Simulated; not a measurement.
BaSnO₃ (Pm-3m): electron mass 0.201 mₑ, hole mass 1.96 mₑ, dielectric constants ε∞ = 5.21 and ε₀ = 24.7, effective LO phonon energy 48 meV (band masses from r2SCAN with spin-orbit coupling, rigid bands, cell and atoms relaxed with r2SCAN; dielectric constants and zone-centre modes from the program with PBE on its own relaxed cell).

**Question.** Estimate a shallow donor's binding energy, its radius and the Mott density in the hydrogenic model.

**Answer.** E_d = 13.606 eV × m/ε₀² = 4.48 meV and a = 0.0529 nm × ε₀/m = 6.50 nm; n^(1/3) a = 0.26 gives 6.4e16 cm⁻³. The orbit spans many cells, so the model is sensible.

**Question.** Bracket the exciton binding energy.

**Answer.** The reduced mass is 0.182 mₑ, which gives 4.07 meV with ε₀ and 91.4 meV with ε∞. The phonon energy lies between the two, so neither limit holds, and the model's value lies between them.

Isotropic masses (harmonic means over directions) and a parabolic band; the masses carry the functional's gap error.
